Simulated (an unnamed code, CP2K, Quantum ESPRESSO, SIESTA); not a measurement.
**One structure in several programs: PdIn (P1, 2 atoms in the cell)**

Self-consistent single point.

```yaml
crystal:
  lattice:
    - [3.25000, 0.00000, 0.00000]
    - [0.00000, 3.25000, 0.00000]
    - [0.00000, 0.00000, 3.25000]
  atoms:
    - { symbol: In, position: [0.50130, 0.49836, 0.49347] }
    - { symbol: Pd, position: [0.99870, 0.00164, 0.00653] }
```

Shared settings, as the unnamed code writes them: kpoints.mp_grid.grid = 8 8 8; scf.occupations.method = gaussian; scf.occupations.width = 0.01 Ry. Potentials and cutoffs stand in the table.

| code | model | pressure (GPa) | largest force (eV/Å) | cutoff |
|---|---|---|---|---|
| SIESTA | LDA PW92, numerical atomic orbitals DZP, PseudoDojo LDA standard norm-conserving potentials (rewritten from UPF to PSML) | -5.01 | 0.197 | grid 300 Ry |
| Quantum ESPRESSO | LDA (PZ), GBRV 1.5 ultrasoft (LDA) pseudopotentials | -5.60 | 0.164 | 40 Ry |
| CP2K | LDA (Pade form), GPW, DZVP-MOLOPT-SR-GTH basis, GTH-PADE potentials (GTH_POTENTIALS) | -4.41 | 0.175 | grid 500 Ry |
| unnamed code | LDA (PW92), PAW files made with PBE | -4.59 | 0.166 | default |

On the unnamed code's run: spin polarisation is off.

The spread over the programs that give each value: pressure within 1.19 GPa; largest force within 0.033 eV/Å.

SIESTA and CP2K use small atom-centred bases, whose incompleteness enters pressures, forces and empty levels differently from a plane-wave cutoff. The unnamed code's pressure is given at a fixed set of plane waves, as the other plane-wave codes print theirs. The same LDA comes in different parametrisations, which differ slightly.

The starting cell has typed, rounded lattice constants, without a prior relaxation at this level. Its atoms were displaced at random from the sites of space group no. 221.

Left out of this page: GPAW (unsound by tests on forces, stress, charge or solver warnings); Elk (not drawn, or without a comparable value).

Keys are those of the unnamed code.
